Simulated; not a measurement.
Take YN in the rock salt structure (space group Fm-3m, No. 225) as the base.

```yaml
crystal:
  lattice:
    - [0.00000, 2.42808, 2.42808]
    - [2.42808, 0.00000, 2.42808]
    - [2.42808, 2.42808, 0.00000]
  atoms:
    - { symbol: Y, position: [0.00000, 0.00000, 0.00000] }
    - { symbol: N, position: [0.50000, 0.50000, 0.50000] }
```

Cartesian axes are those of the cell as printed.

All numbers come from PBEsol (PAW; 420 eV plane waves; spin-orbit coupling left out).

Strains are applied to the cell and any free atomic positions relax; under biaxial strain the out-of-plane vector relaxes too.

One change was made to it. Results:

The pressure (mean of the normal stresses, compression positive) goes from zero to 2.8 GPa; the band gap changes from 0.08 eV to zero; the energy grows by 3.6 meV/atom.

Problem. Which of these changes matches the shifts?
(A) biaxial strain −2.00 %, plane normal [001], relaxed out of plane
(B) biaxial strain −1.50 %, plane normal [001], relaxed out of plane
(C) biaxial strain −0.50 %, plane normal [001], relaxed out of plane
(D) biaxial strain −1.00 %, plane normal [001], relaxed out of plane
(E) biaxial strain −2.50 %, plane normal [001], relaxed out of plane

Solution. D, biaxial strain −1.00 %, plane normal [001], relaxed out of plane. For comparison, the energy relative to the base in the other runs: biaxial strain −2.50 %, plane normal [001], relaxed out of plane gives +24 meV/atom; biaxial strain −2.00 %, plane normal [001], relaxed out of plane gives +15 meV/atom; biaxial strain −0.50 %, plane normal [001], relaxed out of plane gives +0.9 meV/atom; biaxial strain −1.50 %, plane normal [001], relaxed out of plane gives +8.3 meV/atom.

A case with no gap was solved on a k-mesh chosen for an insulator, which is coarse for it. Whether these cells are dynamically stable was not tested. The final runs are not spin-polarised. Gaps under 0.05 eV, about the width of the smearing, are given as zero. A zero or small gap of YN can be the functional's error rather than a property of the material.
